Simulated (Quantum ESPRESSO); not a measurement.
Quantum ESPRESSO is run on Gd (P6_3/mmc, 2 atoms in the cell), and the run fails. The aim is a self-consistent single point with DFT, PBE, plane waves, SSSP 1.1.2 efficiency (PBE) pseudopotentials.

Input:

```fortran
&control
  calculation = 'scf',
  prefix = 'pwscf',
  outdir = './tmp',
  pseudo_dir = './',
  tprnfor = .true.,
  tstress = .true.,
/
&system
  ibrav = 4,
  celldm(1) = 6.85059236,
  celldm(3) = 1.6204923002,
  nat = 2,
  ntyp = 1,
  ecutwfc = 50,
  ecutrho = 400,
  occupations = 'smearing',
  smearing = 'gaussian',
  degauss = 0.0099958,
  nspin = 2,
  starting_magnetization(1) = 0.389,
/
ATOMIC_SPECIES
Gd   157.2500  Gd.GGA-PBE-paw-v1.0.UPF
ATOMIC_POSITIONS crystal
Gd    0.33333333    0.66666667    0.25000000
Gd    0.66666667    0.33333333    0.75000000
K_POINTS automatic
8 8 4  0 0 0
```

Log, with long lists cut:

```
     This program is part of the open-source Quantum ESPRESSO suite
     for quantum simulation of materials; please cite

 %%%%%%%%%%%%%%%%%%%%%%%%%%%%%%%%%%%%%%%%%%%%%%%%%%%%%%%%%%%%%%%%%%%%%%%%%%%%%%
     Error in routine  read_namelists (1):
      bad line in namelist &electrons: "8 8 4  0 0 0" (error could be in the previous line)
 %%%%%%%%%%%%%%%%%%%%%%%%%%%%%%%%%%%%%%%%%%%%%%%%%%%%%%%%%%%%%%%%%%%%%%%%%%%%%%

     stopping ...
```

Q: Read the log: what does the program object to, and what is the fix?

A: The fault is a required namelist left out. The program reads the namelists in a fixed order, even empty ones. To fix it, add the namelist. The program stopped before any SCF iteration.

An input that gets past this error differs in these lines (not the only fix; some lines may just follow from the change or write a value another way):
```diff
+&electrons
+  conv_thr = 1.0e-11,
+  mixing_beta = 0.2,
+/
```

With that input, the run converged in 59 iterations, but not on the true ferromagnetic state of Gd. The default number of bands, 22, is too small to hold all majority-spin electrons, and it caps the cell's spin moment at 8.00 μB. Set a larger `nbnd` before using the energy, pressure or moments.

On this second input: the starting cell comes from a database of computed structures (which also holds hypothetical and non-ambient phases and stackings), without a prior relaxation at this level. Its lattice was rescaled by a random factor within 2.5 % of one. The magnetic order is the one reached from the typed start; others were not searched systematically. With U or open f shells several self-consistent states can exist. The f electrons are in the valence without U or exact exchange, which can misplace them near the Fermi level. Spin-orbit terms, which matter for f shells, are left out.
